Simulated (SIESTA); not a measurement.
# Worked example: self-consistent single point of AlN (F-43m, 2 atoms in the cell) in SIESTA

Computed with GGA PBE, numerical atomic orbitals DZP, PseudoDojo PBE standard norm-conserving potentials (rewritten from UPF to PSML) run with SIESTA.

Input as run:

```
# files in the folder: Al.psml N.psml (PseudoDojo PBE standard)
SystemName  AlN
SystemLabel siesta

NumberOfAtoms                2
NumberOfSpecies              2
%block ChemicalSpeciesLabel
  1 13 Al
  2 7 N
%endblock ChemicalSpeciesLabel
LatticeConstant              1.0 Ang
%block LatticeVectors
     0.000000000    2.193823000    2.193823000
     2.193823000    0.000000000    2.193823000
     2.193823000    2.193823000    0.000000000
%endblock LatticeVectors
AtomicCoordinatesFormat      ScaledCartesian
%block AtomicCoordinatesAndAtomicSpecies
     0.000000000    0.000000000    0.000000000  1
     3.290734500    3.290734500    3.290734500  2
%endblock AtomicCoordinatesAndAtomicSpecies

XC.functional                GGA
XC.authors                   PBE
PAO.BasisSize                DZP
PAO.EnergyShift              0.01 Ry
MeshCutoff                   350 Ry
%block kgrid.MonkhorstPack
    9   0   0  0.0
    0   9   0  0.0
    0   0   9  0.0
%endblock kgrid.MonkhorstPack
OccupationFunction           FD
ElectronicTemperature        50.0 meV

MaxSCFIterations             150
SCF.Mixer.Method             Pulay
SCF.Mixer.Weight             0.1
SCF.Mixer.History            6
SCF.DM.Tolerance             1.0E-05
Diag.ParallelOverK           true
WriteForces                  true
Charge.Mulliken              end
```

Log, with long lists cut:

```
reinit: Reading from file input.fdf

reinit: System Name: AlN
reinit: System Label: siesta

coor:   Atomic-coordinates input format  =     Cartesian coordinates
coor:                                          (in units of alat)

siesta: Atomic coordinates (Bohr) and species
siesta:      0.00000   0.00000   0.00000  1        1
siesta:      6.21859   6.21859   6.21859  2        2

siesta: System type = bulk

initatomlists: Number of atoms, orbitals, and projectors:      2    26    26

siesta: ******************** Simulation parameters ****************************
redata: Spin configuration                          = none
redata: Time-Reversal Symmetry                      = T
redata: Number of Atomic Species                    =        2
redata: Mesh Cutoff                                 =   350.0000 Ry
redata: Net charge of the system                    =     0.0000 |e|
redata: Min. number of SCF Iter                     =        0
redata: Max. number of SCF Iter                     =      150
redata: SCF convergence failure will abort job
redata: SCF mix quantity                            = Hamiltonian
redata: Mix DM or H after convergence               =   F
redata: Recompute H after scf cycle                 =   F
redata: Mix DM in first SCF step                    =   T
redata: No kicks to SCF
redata: DM Mixing Weight for Kicks                  =     0.5000
redata: Require Harris convergence for SCF          =   F
redata: Harris energy tolerance for SCF             =     0.000100 eV
redata: Require DM convergence for SCF              =   T
redata: DM tolerance for SCF                        =     0.000010
redata: Require EDM convergence for SCF             =   F
redata: EDM tolerance for SCF                       =     0.001000 eV
redata: Require H convergence for SCF               =   T
redata: Hamiltonian tolerance for SCF               =     0.001000 eV
redata: Require (free) Energy convergence for SCF   =   F
redata: (free) Energy tolerance for SCF             =     0.000100 eV
redata: Using DFT-D3 dispersion                     =   F
redata: Using Saved Data (generic)                  =   F
redata: Method of Calculation                       = Diagonalization
redata: Electronic Temperature                      =   580.2259 K
redata: Number of TDED substeps                     =        3
redata: Dynamics option                             = Single-point calculation
redata: Save all siesta data in one NC              =   F
redata: ***********************************************************************

%block SCF.Mixers
  Pulay
%endblock SCF.Mixers

%block SCF.Mixer.Pulay
  # Mixing method
  method pulay
  variant stable

  # Mixing options
  weight 0.1000
  weight.linear 0.1000
  history 6
%endblock SCF.Mixer.Pulay

DM_history_depth set to one: no extrapolation allowed by default for geometry relaxation
Size of DM history Fstack: 1
Total number of electrons:     8.000000
Total ionic charge:     8.000000

* ProcessorY, Blocksize:    1  27

* Orbital distribution balance (max,min):    26    26

 Kpoints in:          405 . Kpoints trimmed:          365

siesta: k-grid: Number of k-points = 365
siesta: k-points from Monkhorst-Pack grid
siesta: k-cutoff (effective) =    13.961 Ang
siesta: k-point supercell and displacements
siesta: k-grid:     9     0     0      0.000
siesta: k-grid:     0     9     0      0.000
siesta: k-grid:     0     0     9      0.000

diag: Algorithm                                     = D&C
diag: Parallel over k                               =   F
diag: Use parallel 2D distribution                  =   F
diag: Parallel block-size                           = 27
diag: Parallel distribution                         =     1 x     1
diag: Used triangular part                          = Lower
diag: Absolute tolerance                            =  0.100E-15
diag: Orthogonalization factor                      =  0.100E-05
diag: Memory factor                                 =  1.0000

superc: Internal auxiliary supercell:     7 x     7 x     7  =     343
superc: Number of atoms, orbitals, and projectors:    686   8918   8918

                        Single-point calculation

superc: Internal auxiliary supercell:     7 x     7 x     7  =     343
superc: Number of atoms, orbitals, and projectors:    686   8918   8918

outcell: Unit cell vectors (Ang):
        0.000000    2.193823    2.193823
        2.193823    0.000000    2.193823
        2.193823    2.193823    0.000000

outcell: Cell vector modules (Ang)   :    3.102534    3.102534    3.102534
outcell: Cell angles (23,13,12) (deg):     60.0000     60.0000     60.0000
outcell: Cell volume (Ang**3)        :     21.1171
new_DM -- step:     1
Initializing Density Matrix...

Attempting to read DM from file... Failed...
DM filled with atomic data:

InitMesh: MESH = 30 x 30 x 30 = 27000
InitMesh: Mesh cutoff (required, used) =   350.000   387.617 Ry

stepf: Fermi-Dirac step function

        iscf     Eharris(eV)        E_KS(eV)     FreeEng(eV)     dDmax    Ef(eV) dHmax(eV)
   scf:    1     -339.406386     -345.735068     -345.735068  1.587537 -5.272199  7.598807
   scf:    2     -347.415779     -346.617068     -346.617068  0.028642 -7.273172  5.612269
   scf:    3     -348.028892     -347.666423     -347.666423  0.085597 -6.253434  0.081637
   scf:    4     -347.666535     -347.666479     -347.666479  0.000177 -6.253636  0.078831
   scf:    5     -347.667893     -347.667340     -347.667340  0.012563 -6.213260  0.002473
   scf:    6     -347.667334     -347.667338     -347.667338  0.000322 -6.211949  0.007774
mix: Pulay -- inversion failed, > SVD [rank/size] 4 / 5
   scf:    7     -347.667341     -347.667340     -347.667340  0.000103 -6.213212  0.000138
   scf:    8     -347.667340     -347.667340     -347.667340  0.000026 -6.213239  0.000257
   scf:    9     -347.667340     -347.667340     -347.667340  0.000007 -6.213279  0.000022

SCF Convergence by DM+H criterion
max |DM_out - DM_in|         :     0.0000069178
max |H_out - H_in|      (eV) :     0.0000218305
SCF cycle converged after 9 iterations

Using DM_out to compute the final energy and forces

siesta: E_KS(eV) =             -347.6673

siesta: E_KS - E_eggbox =      -347.6673

siesta: Atomic forces (eV/Ang):
     1    0.000089    0.000089    0.000089
     2   -0.000089   -0.000089   -0.000089
   Tot   -0.000000   -0.000000   -0.000000
   Max    0.000089
   Res    0.000089    sqrt( Sum f_i^2 / 3N )
   Max    0.000089    constrained

Stress tensor Voigt[x,y,z,yz,xz,xy] (kbar):      -36.98      -36.98      -36.98       -0.01       -0.01       -0.01
(Free)E + p*V (eV/cell)     -347.1799
Target enthalpy (eV/cell)     -347.6673

siesta: Program's energy decomposition (eV):
siesta: Ebs     =      -100.568790
siesta: Eions   =       595.591556
siesta: Ena     =       160.087768
siesta: Ekin    =       221.562446
siesta: Enl     =       -16.873337
siesta: Eso     =         0.000000
siesta: Edftu   =         0.000000
siesta: DEna    =        -2.404366
siesta: DUscf   =         0.857376
siesta: DUext   =         0.000000
siesta: Ex      =      -105.213820
siesta: Ec      =       -10.091852
siesta: Exc     =      -115.305672
siesta: Eharris =      -347.667340
siesta: Etot    =      -347.667340
siesta: FreeEng =      -347.667340

siesta: Stress tensor (static) (eV/Ang**3):
siesta:    -0.023080   -0.000006   -0.000006
siesta:    -0.000006   -0.023080   -0.000006
siesta:    -0.000006   -0.000006   -0.023080

siesta: Cell volume =         21.117123 Ang**3

siesta: Pressure (static):
siesta:                Solid            Molecule  Units
siesta:           0.00025138          0.00025153  Ry/Bohr**3
siesta:           0.02308050          0.02309431  eV/Ang**3
siesta:          36.97903190         37.00116081  kBar

mulliken: Atomic and Orbital Populations:

Species: Al
Atom  Qatom  Qorb
               3s      3s      3py     3pz     3px     3py     3pz     3px
               3Pdxy   3Pdyz   3Pdz2   3Pdxz   3Pdx2-y2
   1  2.914   0.579   0.204  -0.068  -0.068  -0.068   0.467   0.467   0.467
              0.189   0.189   0.184   0.189   0.184

Species: N
Atom  Qatom  Qorb
               2s      2s      2py     2pz     2px     2py     2pz     2px
               3Pdxy   3Pdyz   3Pdz2   3Pdxz   3Pdx2-y2
   2  5.086   1.314   0.143   0.791   0.791   0.791   0.414   0.414   0.414
              0.003   0.003   0.003   0.003   0.003

mulliken: Qtot =        8.000

Mulliken Atomic Populations:
Atom #   charge [q] valence [e]  Species
     1     0.086255    2.913745  Al
     2    -0.086255    5.086255  N
 Total     0.000000
```

The run converged in 9 iterations.

The starting cell comes from a database of computed structures (which also holds hypothetical and non-ambient phases and stackings), without a prior relaxation at this level. Its lattice was rescaled by a random factor within 2.5 % of one. Values carry the incompleteness of an atom-centred basis. With a pressure of about 4 GPa the cell is away from its equilibrium volume at this level.

Cost on one core of a shared machine: roughly 30 s.
